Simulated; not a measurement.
A periodic model of liquid or glassy (it is in mid-quench) zirconia (Zr40O80): The frame is taken from the quench, at a set temperature of 1485 K (mean kinetic temperature of the ramp that ends there 1612 K), run with the CHGNet potential and a short-range wall. O atoms were pushed apart under 1.9 Å during the dynamics, to hinder bonds among them. The volume is set by the preparation, not predicted. It is a model cell: composition and starting density were chosen by hand, and all elements were melted together. The stretch lasted under a few ps.

```
ZrO2
1.0
   11.54053     0.00000     0.00000
    0.00000    11.54053     0.00000
    0.00000     0.00000    11.54053
Zr O
40 80
Cartesian
  2.93784   9.43159   7.92442
  6.78290   3.64796  10.96039
  1.39372   9.10897  11.04958
  4.57190   0.59480   9.04803
 10.65782   0.40211   6.57915
  2.61925   8.28747   2.60474
  6.55035   7.50891   2.78143
  9.29220   5.12131   1.61496
  7.25877   6.54843   9.96325
  3.13477  11.33033   1.20113
  5.12264   3.78058   7.93369
  1.87998   4.16760   4.11310
  9.48697   8.61961   0.99048
  7.03786   9.39133   7.54878
  4.74475   9.88560   4.60621
  0.08763  10.37164   3.37242
  1.96333   6.40397   8.58072
  8.70716   6.53486   6.77824
  8.82494   0.22405   1.93812
 10.60615   5.69297   9.81299
 11.24597   6.90373   3.81799
  2.73425   0.69228   5.97195
  5.91527   2.00433   2.12962
  1.33885   3.40258   7.33635
  6.63690   1.17932   5.63598
  4.36293   4.67599   2.17197
  9.09958   9.29993   4.97789
  6.14502  10.33110   0.14221
  3.23580   3.07837  11.13578
  6.78413   4.65909   4.80813
  9.01829   3.34478   7.79354
  9.86189   3.30528   4.35180
  0.65865   0.83086   9.88585
  4.39385   6.92604  11.23216
  8.05552   0.33416   9.31071
 10.41931   8.81068   9.15534
  4.34665   6.87465   5.84557
  1.11573   5.55193   0.81427
  9.62893   2.57467  11.38853
  0.62218   2.30659   1.99589
  3.55552   5.18029   0.23985
  8.11455   2.48230   9.63025
  0.30198   2.96906   3.80469
 11.33632   1.65738  11.49077
  9.14693   1.13260   7.87818
  6.25839   8.25798  10.99869
  8.88046   0.75234  11.47766
  0.72940   5.11636   5.36676
  8.49793   7.08355   2.04986
  0.49598   1.58352   7.80078
 10.59958   5.03773   3.30511
  5.97445   5.61641   2.85747
 10.64446  10.14059   5.87896
  7.19638   7.30412   8.18361
  2.92935   4.66712   8.34419
  0.52050   4.92691   8.38524
  8.44642   4.48046   5.97883
  8.52675   9.75444   9.22094
  0.97775   6.48568  10.44168
  6.40160   9.24224   3.83645
  2.47079   3.25860   5.85308
 11.05790  10.90276   8.91715
  8.90163   5.47159   8.64544
  8.59948   4.78102  11.30687
 10.63237  10.32779   1.52220
  6.78881   0.24820   2.60336
  2.98197   1.31598  10.04902
 10.33222   3.42418   9.55190
  4.87559   8.02173   1.58368
  4.30253   1.90215   7.39274
  9.16475   7.40029  10.59012
  6.39172   2.99162   6.72902
  6.69181   4.59444   9.12770
  3.55615  10.25289   2.95771
  0.75981   0.70340   5.65614
  5.15828   3.32347   0.91567
  2.52310   1.67278   0.84631
 10.59048   6.62177   0.90336
  2.77599  11.49105   7.99369
 10.14763   1.99696   2.11665
  3.84025   7.83031   4.14785
  8.41172   4.34285   3.22133
  2.68231   7.17304   6.79921
 10.01861   8.77284   2.99300
 10.90607   4.10563   0.57564
  9.93526   6.86307   5.21476
  1.55558  11.01665  10.94904
  7.52173   2.51429   0.90217
  1.40478   9.72821   1.63522
  6.15569   0.10976  10.34312
  1.72761   3.95147   2.03161
  7.27348   6.60753   4.95188
  8.79227   8.58147   6.84744
  8.95461   1.79589   5.16898
  6.15929   5.64878  11.45006
  7.72821   9.67965   1.34229
  5.25831   5.24044   6.63075
  7.52385  10.50234   5.66475
  5.05411   9.87083   8.54176
  5.23097   2.47544   9.86037
  4.96611   0.69323   0.99927
  1.75607   4.07751  11.00120
  9.41848  10.97365   3.68946
  4.79168   0.40184   5.04187
  3.95293  10.17531  11.33502
  0.74168   0.50707   2.92019
 10.51458   7.06637   8.22391
  3.63848   5.39139   4.12078
  6.64967   0.39744   7.76659
  6.12027   2.73019   4.07607
 11.10484   9.02394  11.06674
  1.06266   8.67410   9.06638
  1.40448   6.60389   2.73424
  0.88397   8.58894   4.30675
  3.73085   3.05783   3.13660
  2.48630   7.43524   0.79862
  3.59611   7.45260   9.45961
  5.35978   8.64628   6.30658
  2.65867  10.09222   5.99610
 10.70088   3.23839   6.39593
```

Level of theory: PBE, scalar-relativistic without spin-orbit coupling (plane waves to 420 eV, PAW). Sampling: the zone centre alone; Fermi-Dirac width 0.1 eV; no spin polarisation.

Question: What static pressure (without the ions' kinetic part) does the frame have on this sampling and cutoff?

Answer: 0.92 GPa

Question: Give the DFT forces beside those of the CHGNet potential, and the mean absolute difference of the components.

Answer: 
```
atom     Fx     Fy     Fz  Fx CHGNet  Fy CHGNet  Fz CHGNet
----  -----  -----  -----  ---------  ---------  ---------
Zr1    2.01   0.76  -1.18       1.54       0.24      -0.60
Zr2   -2.09  -0.51  -0.85      -1.82      -0.42      -1.12
Zr3    3.16  -2.19   2.39       4.05      -2.27       2.29
Zr4   -0.10   0.54  -1.19       0.15       0.36      -1.31
Zr5   -0.69   2.39   1.73      -1.11       2.17       1.71
Zr6   -0.50  -0.08   0.75      -0.27       0.38       0.91
Zr7    0.52   1.25  -0.88       0.85       1.72      -0.55
Zr8    1.16   2.56   1.39       1.27       2.33       0.63
Zr9    3.21   0.57   1.29       2.79       0.42       1.43
Zr10  -0.73   0.07  -0.69      -0.69      -0.41      -0.46
Zr11  -1.25  -0.89   1.61      -1.62      -1.07       2.38
Zr12   1.52   2.79   2.16       1.83       2.02       1.48
Zr13   1.33  -0.40   0.63       1.02      -0.50       0.11
Zr14  -2.21   0.49  -0.27      -2.09       0.86      -0.18
Zr15   0.08  -0.88  -0.34      -0.22      -0.54      -0.05
Zr16  -2.04  -2.73  -0.83      -1.88      -3.01      -0.36
Zr17  -0.58  -1.39  -0.07      -0.28      -0.83      -0.01
Zr18   0.69  -0.63   0.37       0.28      -0.70       0.54
Zr19   0.49  -0.87   1.52      -0.18      -0.73       1.24
Zr20  -0.80  -2.75   0.42      -0.76      -2.22       0.79
Zr21   0.66   0.25  -0.05       0.46       0.61      -0.39
Zr22   0.67  -0.37   2.36       0.66      -0.12       1.76
Zr23   0.91  -1.79   2.86       0.95      -1.96       2.93
Zr24  -3.51   1.80   0.49      -3.45       1.18       1.15
Zr25   0.70   0.63   0.26       0.54       0.36       0.65
Zr26  -2.88   0.61   3.17      -2.54       0.90       2.26
Zr27  -0.46   0.84  -2.54      -0.80       0.53      -2.65
Zr28  -2.66  -2.85   2.05      -2.33      -2.78       2.26
Zr29   2.67  -2.67   0.07       4.26      -3.21      -0.04
Zr30  -0.05  -0.99  -0.38      -0.32      -0.95      -0.33
Zr31   1.48  -0.61   1.03       1.11      -0.37       0.84
Zr32   1.70   1.11   0.59       1.99       1.18       0.41
Zr33   0.30  -0.10  -1.49       0.52       0.37      -1.77
Zr34   0.44   2.85   2.19       0.60       2.49       1.62
Zr35   0.41   1.35   0.83      -0.05       0.63       0.92
Zr36  -1.01   1.41  -0.11      -1.32       1.40      -0.05
Zr37  -0.67  -0.71  -1.43      -0.22      -0.81      -1.13
Zr38  -0.80   0.74   0.26      -0.63       0.78      -0.01
Zr39  -0.44   2.02  -1.58      -0.88       2.49      -1.35
Zr40  -0.61  -2.24  -2.74      -0.37      -2.27      -2.86
O41    0.81   0.88   1.10       0.79       0.48       1.22
O42   -1.01  -0.42   0.99      -0.90      -0.39       0.94
O43   -0.83  -1.59   1.22      -0.97      -1.29       1.40
O44    2.31  -1.42  -1.23       2.61      -1.56      -0.94
O45    0.87   0.61  -1.12       0.99       0.80      -1.14
O46   -0.10  -0.36  -1.55      -0.11      -0.24      -1.34
O47   -0.69  -3.26  -1.66      -0.63      -3.48      -1.63
O48    0.66   1.01  -0.24       0.08       1.65       0.06
O49   -2.66  -0.65   0.14      -2.69      -0.73       0.20
O50    1.48   0.53   2.58       0.95       0.10       2.58
O51    0.83   1.07  -1.44       0.93       0.64      -1.27
O52    0.78  -0.99   0.77       0.77      -1.17       0.82
O53    0.07  -0.68  -0.35       0.41      -0.78      -0.33
O54   -1.25   1.43  -1.73      -1.36       1.67      -1.98
O55    1.95  -1.23  -0.13       1.93      -1.16      -0.14
O56   -0.93   1.47   0.34      -1.23       1.19       0.24
O57    0.26   0.47   0.75       0.44       0.14       0.50
O58   -1.53   1.79  -0.72      -1.27       1.40      -0.58
O59   -0.90   0.26  -0.11      -0.75       0.34       0.04
O60    0.12  -1.25  -0.81       0.22      -1.24      -0.61
O61    1.50  -2.80  -0.95       1.98      -2.47      -1.55
O62   -0.09   0.52  -0.28      -0.03       0.56      -0.38
O63   -0.25  -1.74  -1.53      -0.35      -1.72      -1.31
O64   -0.93  -0.81  -1.31      -0.87      -0.75      -1.53
O65   -2.44   1.82  -1.12      -2.30       2.03      -0.88
O66    2.27   0.60  -0.12       2.10       0.27      -0.14
O67   -1.40   0.95  -1.06      -1.53       0.91      -0.79
O68    0.11   0.76  -0.86       0.33       0.69      -0.85
O69    0.27  -1.21   0.48       0.21      -0.94       0.48
O70   -1.30  -0.78   0.15      -1.41      -0.77      -0.05
O71   -0.36   0.29  -1.48      -0.40       0.22      -1.37
O72    3.09  -1.47  -1.82       3.27      -1.45      -2.08
O73   -1.53   0.86  -0.68      -1.27       0.77      -0.72
O74    0.39   0.41   0.44       0.33       0.46       0.41
O75    2.36  -0.43  -2.09       2.63      -0.06      -1.94
O76   -0.53   1.18  -2.75      -0.98       1.47      -2.93
O77   -1.45   0.31   1.78      -1.56       0.48       1.80
O78    2.15  -0.26   0.61       2.29      -0.18       0.56
O79   -0.19  -1.52  -0.04      -0.26      -1.46      -0.17
O80   -2.95  -0.03   0.37      -2.96      -0.01       0.63
O81    1.41   1.93   0.90       1.26       1.77       0.68
O82   -2.64  -1.40   1.65      -2.92      -1.34       1.90
O83   -0.15   1.45   1.28      -0.48       1.45       1.12
O84    0.67  -3.00   3.24       0.69      -2.85       2.86
O85    0.60   0.92   1.11       0.71       0.90       1.33
O86   -1.44   1.43   2.01      -1.29       1.53       1.97
O87    0.28   0.20   0.16       0.13       0.51       0.25
O88    0.87   0.18   1.01       1.00       0.11       1.13
O89    1.45  -0.70   0.26       1.38      -0.53       0.59
O90    2.16   0.16  -1.11       1.99       0.52      -1.52
O91    0.92   2.39  -0.86       0.81       2.26      -0.96
O92   -0.97   0.71   0.21      -0.78       0.87       0.13
O93   -0.26   0.28   0.11      -0.01       0.12       0.39
O94   -2.15  -1.96   0.71      -2.15      -2.41       0.84
O95   -1.38   0.33  -0.40      -1.24       0.19       0.11
O96    0.68   0.61  -1.27       0.72       0.52      -0.86
O97    0.49   1.22  -1.69       0.53       1.54      -2.02
O98   -0.44   0.51   1.70      -0.23       0.48       1.57
O99   -1.97   0.68  -0.49      -1.65       0.52      -0.49
O100  -0.22   1.81  -0.12      -0.16       1.90       0.00
O101  -1.05  -1.90  -0.08      -0.91      -1.69      -0.04
O102  -3.29  -0.15  -1.42      -4.28       0.87      -1.40
O103   0.62   0.63   0.93       0.83       0.58       0.83
O104  -0.36  -0.55   0.63      -0.23      -0.31       0.58
O105   0.63  -0.67   0.35       0.67      -0.77       0.22
O106   2.31   1.75  -0.58       2.22       2.11      -0.62
O107   0.91   1.04  -0.24       0.84       0.70      -0.68
O108   0.50   0.23   0.25       0.31       0.24       0.49
O109   0.06  -0.75  -0.08      -0.11      -0.62      -0.36
O110   1.43  -0.24   1.15       1.32      -0.05       1.20
O111  -3.16  -0.47  -0.18      -3.65      -0.52      -0.14
O112   2.39   0.66  -2.33       2.19       0.45      -2.63
O113   0.37  -1.64  -0.63       0.29      -1.96      -0.35
O114   0.42   0.78  -1.81       0.45       0.52      -1.55
O115   1.15  -0.41  -1.11       0.89      -0.51      -0.79
O116   0.23   0.47  -2.80       0.17       0.22      -3.08
O117  -0.31   0.01   0.19      -0.34       0.17      -0.06
O118  -0.53  -0.39  -0.17      -0.25      -0.29      -0.09
O119   1.63   0.37  -0.24       1.58       0.09       0.03
O120  -0.84  -0.25   1.46      -0.79       0.06       1.15
```
(forces in eV/Å)
Mean absolute difference 0.219 eV/Å against an r.m.s. DFT component of 1.35 eV/Å.
